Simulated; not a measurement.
(Mg,Zn)O: Mg5Zn3O8

A 16-atom cell of (Mg,Zn)O started in the rock salt structure, site fractions Mg 0.625, Zn 0.375, short-range order -0.24 in the first shell of the mixed sites (0 is random, a negative value favours unlike neighbours), space group I4/mmm at the end, an ordered arrangement that its symmetry holds.

The mixing enthalpy is taken against the end members in the rock salt type (which need not be the stable form of ZnO), relaxed in the same cell and mesh.

Methods: PBE (plane waves to 420 eV, PAW); HSE06 (plane waves to 420 eV, PAW). Geometries and values that name no level are of the first. Spin–orbit coupling is left out; PBE gaps are too small against experiment. Its k-point mesh 4×4×4, Fermi–Dirac width 0.01 eV. HSE06 ran on meshes of its own (3×3×3); its edges and gaps are taken over the mesh and over extra points off it, mostly where PBE has its edges.

- volume per atom = 9.83 Å³
- Mg–O bonds = 2.138 Å on average, from 2.116 to 2.143 (30)
- O–Zn bonds = 2.150 Å on average, from 2.141 to 2.166 (18)
- mixing enthalpy per site of the mixed sublattice = -11 meV
- departure of the mean lattice parameter from Vegard's line = under 0.15 %, inside the noise of the relaxations
- PBE gap over the mesh and listed points off it = 1.89 eV
- HSE06 gap (3×3×3 mesh) = 3.68 eV

```xyz
16
Lattice="0.0000 4.2819 4.2859 4.2859 0.0000 4.2859 4.2859 4.2819 0.0000" Properties=species:S:1:pos:R:3 pbc="T T T"
Zn     0.0000     0.0000     0.0000
Mg     2.1430     2.1410     0.0000
Zn     2.1430     0.0000     2.1430
Mg     4.2859     2.1410     2.1430
Mg     0.0000     2.1410     2.1430
Zn     2.1430     4.2819     2.1430
Mg     2.1430     2.1410     4.2859
Mg     4.2859     4.2819     4.2859
O      2.1430     2.1410     2.1430
O      4.2859     4.2819     2.1652
O      4.2859     2.1656     4.2859
O      6.4067     4.2819     4.2859
O      2.1652     4.2819     4.2859
O      4.2859     6.3983     4.2859
O      4.2859     4.2819     6.4067
O      6.4289     6.4229     6.4289
```
